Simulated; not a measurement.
SrVO$_{3}$ in the cubic perovskite structure (space group Pm-3m, No. 221; ferromagnetic)

```
SrVO3
1.0
    3.84172     0.00000     0.00000
    0.00000     3.84172     0.00000
    0.00000     0.00000     3.84172
Sr V O
1 1 3
Direct
  0.00000   0.00000   0.00000
  0.50000   0.50000   0.50000
  0.00000   0.50000   0.50000
  0.50000   0.50000   0.00000
  0.50000   0.00000   0.50000
```

Level of theory: r2SCAN, spin-orbit coupling left out, earlier PAW set. Settings: 12×12×12 k-points, 0.05 eV Fermi–Dirac smearing.

| Property | Result |
|---|---|
| Volume per atom | 11.34 Å³ |
| Density | 5.46 g/cm³ |
| Band gap | zero |
| Magnetic state | ferromagnetic |
| Total energy | -1637.066 eV/atom (σ→0; compares only within this code and set-up) |

The magnetic state is the one reached from the starting moments; the real material's order can differ, and small cells can't hold many antiferromagnetic ones. Whether these cells are dynamically stable was not tested. No Hubbard U is applied, and correlation can decide whether such a compound is a metal.
